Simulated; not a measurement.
**bcc Mo (1 1 1) on zinc-blende InSb (1 1 1) (film strained to the substrate, faces as cut)**

A periodic stack without vacuum, bcc Mo (1 1 1) on zinc-blende InSb (1 1 1) (film strained to the substrate, faces as cut): substrate slab In4Sb4, film Mo10, surface cells [[0, -1], [1, -1]] and [[1, -1], [1, 0]], film strained by +5.0 and +5.0 %, faces Sb/In and Mo/Mo as cut (like faces can put a slab off its formula).

The start was prepared with a machine-learned potential, and the result is one local minimum, with the in-plane cell held and forces under 0.04 eV/Å; the film can end far from its bulk form.

These are PBE (plane waves to 420 eV, PAW) values and carry that method's errors. No spin–orbit coupling; the runs are not spin-polarised. Its k-point mesh 8×8×1, Fermi–Dirac width 0.05 eV.

```
Property                                                                                   Result
--------------------------------------------------------------------------------  ---------------
interface area                                                                            19.1 Å²
period                                                                                    22.84 Å
gaps between the outermost planes at the two interfaces                           1.07 and 1.02 Å
In–Mo contacts across the interfaces within 1.22 times the sum of covalent radii   8, mean 3.06 Å
Mo–Sb contacts across the interfaces within 1.22 times the sum of covalent radii   8, mean 2.99 Å
```

```yaml
crystal:
  lattice:
    - [4.69093, -0.00358, -0.15614]
    - [2.34091, 4.05629, -0.30866]
    - [-1.58002, -2.76056, 23.10025]
  atoms:
    - { symbol: In, position: [0.79292, 0.94468, 0.11290] }
    - { symbol: In, position: [0.12511, 0.45112, 0.28514] }
    - { symbol: In, position: [0.46126, 0.94926, 0.45427] }
    - { symbol: In, position: [0.12743, 0.75201, 0.59072] }
    - { symbol: Sb, position: [0.46041, 0.51541, 0.02035] }
    - { symbol: Sb, position: [0.12606, 0.32547, 0.16002] }
    - { symbol: Sb, position: [0.45850, 0.82760, 0.32850] }
    - { symbol: Sb, position: [0.79495, 0.33996, 0.51200] }
    - { symbol: Mo, position: [0.46111, 0.16402, 0.67075] }
    - { symbol: Mo, position: [0.79375, 0.46634, 0.63750] }
    - { symbol: Mo, position: [0.79391, 0.57625, 0.74846] }
    - { symbol: Mo, position: [0.12733, 0.87579, 0.71421] }
    - { symbol: Mo, position: [0.12720, 0.98835, 0.82732] }
    - { symbol: Mo, position: [0.46024, 0.28137, 0.78612] }
    - { symbol: Mo, position: [0.46024, 0.39326, 0.89987] }
    - { symbol: Mo, position: [0.79352, 0.69308, 0.86509] }
    - { symbol: Mo, position: [0.79360, 0.80320, 0.97589] }
    - { symbol: Mo, position: [0.12652, 0.10528, 0.94421] }
```
